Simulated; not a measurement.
# Response to strain in HfO2

Base system: HfO₂ in the fluorite structure (space group Fm-3m, No. 225; a = 5.098 Å). Axes: x, y, z lie along the cube axes.

Strains are applied to the cell and any free atomic positions relax.

Method: PBE, PAW, cutoff 420 eV, no spin-orbit coupling.

Notes on the quantities. energy relative to the base: free energy F; pressure: mean of the normal stresses, compression positive.

```tsv
variant	energy relative to the base	pressure	volume per atom
base	0 meV/atom	0.0 kbar	11.04 Å³
tensor shear ε_xy = +0.86 %	+0.7 meV/atom	0.5 kbar	11.04 Å³
tensor shear ε_xy = +1.71 %	+2.6 meV/atom	1.6 kbar	11.04 Å³
tensor shear ε_xy = +0.57 %	+0.3 meV/atom	0.2 kbar	11.04 Å³
tensor shear ε_xy = +1.43 %	…	…	11.04 Å³
tensor shear ε_xy = +1.14 %	+1.2 meV/atom	0.8 kbar	11.04 Å³
tensor shear ε_xy = +2.00 %	+3.6 meV/atom	2.2 kbar	11.03 Å³
tensor shear ε_xy = +0.29 %	+0.1 meV/atom	0.1 kbar	11.04 Å³
```

Q: Some entries are withheld; estimate them.

A: 
- tensor shear ε_xy = +1.43 %, energy relative to the base: +1.8 meV/atom
- tensor shear ε_xy = +1.43 %, pressure: 1.2 kbar

No phonon test of stability was made. This is not the structure that HfO2 has at room temperature and ambient pressure.
